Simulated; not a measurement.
Input of the mobility step, r2SCAN, finite-displacement electron-phonon coupling, linearised Boltzmann equation, Ge (Fd-3m). Condition of this run: hydrostatic pressure 10 GPa (the target of the relaxation).

Input:
```
crystal:
  lattice:
    - [0.0, 2.736296015, 2.736296015]
    - [2.736296015, 0.0, 2.736296015]
    - [2.736296015, 2.736296015, 0.0]
  atoms:
    - { symbol: Ge, position: [0.0, 0.0, 0.0] }
    - { symbol: Ge, position: [0.25, 0.25, 0.25] }
kpoints:
  mp_grid: { grid: [8, 8, 8] }
hamiltonian:
  xc: r2scan
  pseudopotentials: { kind: paw }
scf:
  occupations: { method: fixed }
phonons:
  supercell: [4, 4, 4]
  carrier_mobility: { temperatures: [150, 200, 250, 300, 350, 400, 500, 600] }
```

An excerpt of its output:

```
--- Carrier mobility (electrons): potentials and phonons of a 4×4×4 supercell ---
  scattering by the run's harmonic phonons alone; scattering by impurities, by other carriers and their screening is left out, and so is spin–orbit coupling
  band edge at 10.4207 eV
  valley at (0.0000 0.0000 -0.5000), 4 points alike, 186.39 meV above the edge
  valley at (0.0000 0.4000 0.4000), 6 points alike, 0.00 meV above the edge
  a displaced site's charge and quadrupole, each over the dielectric constant: up to 0.000 e and 0.561 e·Å; the charges' sum missed by 0.128 e
  the run chose the mesh 100×100×100 (1.5 steps from a valley's bottom to the thermal energy of 150 K, as the couplings on a denser one leave too little of the memory); type phonons.carrier_mobility.mesh for another
  mobility, cm²/(V·s), of a tensor a third of its trace; what the velocities' spread within the cells of the mesh adds; mean energy transported, in kT; Lorenz number, in (k/e)²:
           mesh  steps/k_T     T (K)         cm⁻³     solution         MRTA        SERTA  in cells    energy    Lorenz
    100×100×100       1.44    150.00          few     4.8513e3     4.8410e3     4.7574e3    8.41 %     1.726     1.290
    100×100×100       1.66    200.00          few     2.5985e3     2.5945e3     2.5560e3    6.50 %     1.693     1.363
    100×100×100       1.86    250.00          few     1.6197e3     1.6177e3     1.5969e3    5.33 %     1.688     1.447
    100×100×100       2.04    300.00          few     1.1120e3     1.1109e3     1.0984e3    4.53 %     1.690     1.499
    100×100×100       2.20    350.00          few     8.1363e2     8.1297e2     8.0488e2    3.94 %     1.693     1.522
    100×100×100       2.35    400.00          few     6.2230e2     6.2186e2     6.1640e2    3.50 %     1.692     1.527
    100×100×100       2.63    500.00          few     3.9750e2     3.9726e2     3.9459e2    2.88 %     1.684     1.519
    100×100×100       2.88    600.00          few     2.7413e2     2.7398e2     2.7264e2    2.48 %     1.671     1.517
       50×50×50       0.72    150.00          few     5.0760e3     5.0650e3     5.0717e3   32.08 %     1.681     1.284
       50×50×50       0.83    200.00          few     2.6609e3     2.6566e3     2.6574e3   25.37 %     1.667     1.361
       50×50×50       0.93    250.00          few     1.6427e3     1.6407e3     1.6405e3   21.07 %     1.670     1.447
       50×50×50       1.02    300.00          few     1.1221e3     1.1210e3     1.1208e3   18.03 %     1.678     1.502
       50×50×50       1.10    350.00          few     8.1878e2     8.1807e2     8.1795e2   15.79 %     1.684     1.526
       50×50×50       1.18    400.00          few     6.2520e2     6.2472e2     6.2473e2   14.07 %     1.686     1.531
       50×50×50       1.32    500.00          few     3.9867e2     3.9842e2     3.9865e2   11.64 %     1.680     1.524
       50×50×50       1.44    600.00          few     2.7477e2     2.7462e2     2.7499e2   10.03 %     1.670     1.522
  SERTA leaves out what is scattered into a state
  not converged in the mesh: from the mesh of half the divisions the mobility moves by up to 4.63 %; 8.4 % of it stand in the velocities' spread within the cells; MRTA moves by up to 4.63 %
  the changes of the potential over all sites missed a rigid shift's by 0.00 % (the site terms' by 0.59 %, the kinetic term's by 0.02 %)
  the long waves of the potentials, up to 0.497 1/Å, are read off 3 elongated supercells
  the phonons are corrected at the wavevectors of the elongated supercells: the repeat alone misses a frequency there by up to 10.35 %, and what leaves one of them out by up to 7.55 %
```

Scattering by harmonic phonons alone: no impurities, screening or carrier-carrier scattering, bands fixed at 0 K. From a coarser fine mesh the values given move by up to 5 %. The mesh was bound by memory.
